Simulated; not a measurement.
We consider CsCl-type TlI (high-temperature phase), described by r²SCAN (PAW).

Run with plane-wave cutoff 560 eV, 8×8×8 k mesh, Fermi–Dirac smearing 0.01 eV, scalar-relativistic PAW data made under PBE.

Cell (relaxed at this level):

TlI has the cubic space group Pm-3m (No. 221), the CsCl type structure, Pearson symbol cP2. Cell: a = b = c = 4.2447 Å, α = β = γ = 90.00°. Tl on 1a is surrounded by 8 I at 3.676 Å (cubic). I on 1b has 8 Tl at 3.676 Å (cubic). (Neighbours: up to the widest gap in distance over summed covalent radii, below 1.35, at either atom; cation-cation and far metal-metal contacts left out.)

**Question.** What does this level give for the Γ–Γ gap, bulk modulus and pressure derivative B′ of the bulk modulus?

**Answer.** 
Γ–Γ gap: 7.27 eV
bulk modulus: 20.0 GPa
pressure derivative B′ of the bulk modulus: 5.1

Spin–orbit coupling is not included; with these elements it can move the gap by several tenths of an eV or more.

The computed numbers hold no vibrational or temperature effects.

Cost on a shared machine: very roughly 2.3 core-minutes.
